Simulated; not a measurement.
One melt-quenched, relaxed cell of each of 8 materials (PBE, scalar-relativistic without spin-orbit coupling (plane waves to 420 eV, PAW); energies, pressures and level spacings on a 2×2×2 Γ-centred mesh). The networks come from melt-quench runs on the CHGNet potential at compositions and starting densities chosen by hand, with anions pushed apart in the CHGNet dynamics, and DFT then relaxed them. The cells are small and were quenched far faster than real films, so single cells scatter.

| cell | density (g/cm3) | crystal of reference |
|---|---|---|
| Al40O60 | 3.07 | corundum |
| B24O36 | 1.90 | B2O3 (P3_121) |
| Ga20O30 | 4.66 | beta Ga2O3 |
| Hf16O32 | 8.36 | HfO2 (P2_1/c) |
| Hf10Si10O40 | 5.35 | HfSiO4 (I4_1/amd) |
| In42O63 | 6.67 | bixbyite In2O3 |
| La36O54 | 6.21 | hexagonal La2O3 |
| Nb16O40 | 4.22 | Nb2O5 (C2/m, the metastable R phase) |

How far does each glass lie above its crystal? Order them.

B24O36 (33 meV/atom), La36O54 (92 meV/atom), Nb16O40 (102 meV/atom), Ga20O30 (121 meV/atom), In42O63 (145 meV/atom), Al40O60 (152 meV/atom), Hf10Si10O40 (172 meV/atom), Hf16O32 (191 meV/atom). Cells of one material scatter by some tens of meV/atom, so near neighbours can change places, and fast quenches tend to make these heights too large. Nb16O40 would lie higher above the most stable Nb2O5 crystal than above the metastable one used here.

Give the mean coordination (cations count anions alone) and the gap of each; where defect levels narrow the gap, the spacing of spread-out levels is wider.


```json
[
 {"cell": "Al40O60", "coordination": "Al 4.6, O 3.1", "gap on the mesh (eV)": "3.14", "between spread-out levels, zone centre (eV)": "4.1"},
 {"cell": "B24O36", "coordination": "B 3.0, O 2.0", "gap on the mesh (eV)": "5.77", "between spread-out levels, zone centre (eV)": "6.2"},
 {"cell": "Ga20O30", "coordination": "Ga 4.3, O 2.9", "gap on the mesh (eV)": "1.61", "between spread-out levels, zone centre (eV)": "2.2"},
 {"cell": "Hf16O32", "coordination": "Hf 6.3, O 3.2", "gap on the mesh (eV)": "3.90", "between spread-out levels, zone centre (eV)": "4.1"},
 {"cell": "Hf10Si10O40", "coordination": "Hf 5.6, Si 4.0, O 2.4", "gap on the mesh (eV)": "4.33", "between spread-out levels, zone centre (eV)": "4.4"},
 {"cell": "In42O63", "coordination": "In 5.5, O 3.7", "gap on the mesh (eV)": "0.27", "between spread-out levels, zone centre (eV)": "0.6"},
 {"cell": "La36O54", "coordination": "La 6.2, O 4.2", "gap on the mesh (eV)": "3.36", "between spread-out levels, zone centre (eV)": "3.4"},
 {"cell": "Nb16O40", "coordination": "Nb 5.6, O 2.2", "gap on the mesh (eV)": "2.74", "between spread-out levels, zone centre (eV)": "2.9"}
]
```
